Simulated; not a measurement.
Step 1 of the relaxation of Al vacancy + Mg on the Al site in fcc Al, charge 0: positions (Å) and forces (eV/Å). Computed with PBE, PAW (plane waves to 420 eV). 4×4×4 shifted k-points, no spin polarisation. The relaxation began from host sites. No random moves were made, so the site's symmetry is held.

```
107
Lattice="12.1259 0.0000 0.0000 0.0000 12.1259 0.0000 0.0000 0.0000 12.1259" Properties=species:S:1:pos:R:3:forces:R:3 pbc="T T T"
Mg     0.0000     2.0210     2.0210    0.0000   -0.2796   -0.2796
Al     2.0210     0.0000     2.0210    0.0173   -0.1502   -0.1441
Al     2.0210     2.0210     0.0000    0.0173   -0.1441   -0.1502
Al     0.0000     0.0000     4.0420    0.0000   -0.1212    0.0716
Al     0.0000     2.0210     6.0629    0.0000    0.0044    0.0021
Al     2.0210     0.0000     6.0629    0.0075    0.0015    0.0108
Al     2.0210     2.0210     4.0420    0.1275    0.0057    0.1228
Al     0.0000     0.0000     8.0839    0.0000   -0.0009    0.0352
Al     0.0000     2.0210    10.1049    0.0000   -0.1668    0.1851
Al     2.0210     0.0000    10.1049   -0.1636   -0.0039    0.1673
Al     2.0210     2.0210     8.0839    0.0068    0.0015   -0.0149
Al     0.0000     4.0420     0.0000    0.0000    0.0716   -0.1212
Al     0.0000     6.0629     2.0210    0.0000    0.0021    0.0044
Al     2.0210     4.0420     2.0210    0.1275    0.1228    0.0057
Al     2.0210     6.0629     0.0000    0.0075    0.0108    0.0015
Al     0.0000     4.0420     4.0420    0.0000    0.1097    0.1097
Al     0.0000     6.0629     6.0629    0.0000   -0.0033   -0.0033
Al     2.0210     4.0420     6.0629   -0.0040   -0.0050    0.0091
Al     2.0210     6.0629     4.0420   -0.0040    0.0091   -0.0050
Al     0.0000     4.0420     8.0839    0.0000   -0.0218    0.0192
Al     0.0000     6.0629    10.1049    0.0000   -0.0004   -0.0010
Al     2.0210     4.0420    10.1049    0.0027    0.0102   -0.0098
Al     2.0210     6.0629     8.0839   -0.0071    0.0047    0.0019
Al     0.0000     8.0839     0.0000    0.0000    0.0352   -0.0009
Al     0.0000    10.1049     2.0210    0.0000    0.1851   -0.1668
Al     2.0210     8.0839     2.0210    0.0068   -0.0149    0.0015
Al     2.0210    10.1049     0.0000   -0.1636    0.1673   -0.0039
Al     0.0000     8.0839     4.0420    0.0000    0.0192   -0.0218
Al     0.0000    10.1049     6.0629    0.0000   -0.0010   -0.0004
Al     2.0210     8.0839     6.0629   -0.0071    0.0019    0.0047
Al     2.0210    10.1049     4.0420    0.0027   -0.0098    0.0102
Al     0.0000     8.0839     8.0839    0.0000    0.0214    0.0214
Al     0.0000    10.1049    10.1049    0.0000    0.1693    0.1693
Al     2.0210     8.0839    10.1049    0.0051   -0.0133   -0.0057
Al     2.0210    10.1049     8.0839    0.0051   -0.0057   -0.0133
Al     4.0420     0.0000     0.0000   -0.0199   -0.0061   -0.0061
Al     4.0420     2.0210     2.0210    0.0224    0.0103    0.0103
Al     6.0629     0.0000     2.0210    0.0000    0.0004    0.0046
Al     6.0629     2.0210     0.0000    0.0000    0.0046    0.0004
Al     4.0420     0.0000     4.0420   -0.0163    0.0054   -0.0282
Al     4.0420     2.0210     6.0629   -0.0113   -0.0070   -0.0026
Al     6.0629     0.0000     6.0629    0.0000    0.0022    0.0043
Al     6.0629     2.0210     4.0420    0.0000   -0.0095   -0.0077
Al     4.0420     0.0000     8.0839   -0.0242    0.0022    0.0194
Al     4.0420     2.0210    10.1049    0.0054   -0.0001    0.0061
Al     6.0629     0.0000    10.1049    0.0000    0.0033   -0.0023
Al     6.0629     2.0210     8.0839    0.0000   -0.0068    0.0016
Al     4.0420     4.0420     0.0000   -0.0163   -0.0282    0.0054
Al     4.0420     6.0629     2.0210   -0.0113   -0.0026   -0.0070
Al     6.0629     4.0420     2.0210    0.0000   -0.0077   -0.0095
Al     6.0629     6.0629     0.0000    0.0000    0.0043    0.0022
Al     4.0420     4.0420     4.0420    0.0103    0.0023    0.0023
Al     4.0420     6.0629     6.0629   -0.0210   -0.0033   -0.0033
Al     6.0629     4.0420     6.0629    0.0000   -0.0192   -0.0003
Al     6.0629     6.0629     4.0420    0.0000   -0.0003   -0.0192
Al     4.0420     4.0420     8.0839    0.0061    0.0034   -0.0020
Al     4.0420     6.0629    10.1049   -0.0072   -0.0031    0.0071
Al     6.0629     4.0420    10.1049    0.0000   -0.0061    0.0041
Al     6.0629     6.0629     8.0839    0.0000   -0.0132    0.0259
Al     4.0420     8.0839     0.0000   -0.0242    0.0194    0.0022
Al     4.0420    10.1049     2.0210    0.0054    0.0061   -0.0001
Al     6.0629     8.0839     2.0210    0.0000    0.0016   -0.0068
Al     6.0629    10.1049     0.0000    0.0000   -0.0023    0.0033
Al     4.0420     8.0839     4.0420    0.0061   -0.0020    0.0034
Al     4.0420    10.1049     6.0629   -0.0072    0.0071   -0.0031
Al     6.0629     8.0839     6.0629    0.0000    0.0259   -0.0132
Al     6.0629    10.1049     4.0420    0.0000    0.0041   -0.0061
Al     4.0420     8.0839     8.0839   -0.0062   -0.0020   -0.0020
Al     4.0420    10.1049    10.1049    0.0094   -0.0024   -0.0024
Al     6.0629     8.0839    10.1049    0.0000    0.0063    0.0137
Al     6.0629    10.1049     8.0839    0.0000    0.0137    0.0063
Al     8.0839     0.0000     0.0000    0.0199   -0.0061   -0.0061
Al     8.0839     2.0210     2.0210   -0.0224    0.0103    0.0103
Al    10.1049     0.0000     2.0210   -0.0173   -0.1502   -0.1441
Al    10.1049     2.0210     0.0000   -0.0173   -0.1441   -0.1502
Al     8.0839     0.0000     4.0420    0.0163    0.0054   -0.0282
Al     8.0839     2.0210     6.0629    0.0113   -0.0070   -0.0026
Al    10.1049     0.0000     6.0629   -0.0075    0.0015    0.0108
Al    10.1049     2.0210     4.0420   -0.1275    0.0057    0.1228
Al     8.0839     0.0000     8.0839    0.0242    0.0022    0.0194
Al     8.0839     2.0210    10.1049   -0.0054   -0.0001    0.0061
Al    10.1049     0.0000    10.1049    0.1636   -0.0039    0.1673
Al    10.1049     2.0210     8.0839   -0.0068    0.0015   -0.0149
Al     8.0839     4.0420     0.0000    0.0163   -0.0282    0.0054
Al     8.0839     6.0629     2.0210    0.0113   -0.0026   -0.0070
Al    10.1049     4.0420     2.0210   -0.1275    0.1228    0.0057
Al    10.1049     6.0629     0.0000   -0.0075    0.0108    0.0015
Al     8.0839     4.0420     4.0420   -0.0103    0.0023    0.0023
Al     8.0839     6.0629     6.0629    0.0210   -0.0033   -0.0033
Al    10.1049     4.0420     6.0629    0.0040   -0.0050    0.0091
Al    10.1049     6.0629     4.0420    0.0040    0.0091   -0.0050
Al     8.0839     4.0420     8.0839   -0.0061    0.0034   -0.0020
Al     8.0839     6.0629    10.1049    0.0072   -0.0031    0.0071
Al    10.1049     4.0420    10.1049   -0.0027    0.0102   -0.0098
Al    10.1049     6.0629     8.0839    0.0071    0.0047    0.0019
Al     8.0839     8.0839     0.0000    0.0242    0.0194    0.0022
Al     8.0839    10.1049     2.0210   -0.0054    0.0061   -0.0001
Al    10.1049     8.0839     2.0210   -0.0068   -0.0149    0.0015
Al    10.1049    10.1049     0.0000    0.1636    0.1673   -0.0039
Al     8.0839     8.0839     4.0420   -0.0061   -0.0020    0.0034
Al     8.0839    10.1049     6.0629    0.0072    0.0071   -0.0031
Al    10.1049     8.0839     6.0629    0.0071    0.0019    0.0047
Al    10.1049    10.1049     4.0420   -0.0027   -0.0098    0.0102
Al     8.0839     8.0839     8.0839    0.0062   -0.0020   -0.0020
Al     8.0839    10.1049    10.1049   -0.0094   -0.0024   -0.0024
Al    10.1049     8.0839    10.1049   -0.0051   -0.0133   -0.0057
Al    10.1049    10.1049     8.0839   -0.0051   -0.0057   -0.0133
```

The cell's energy here lies 0.10 eV above the relaxed end, reached after 4 steps.
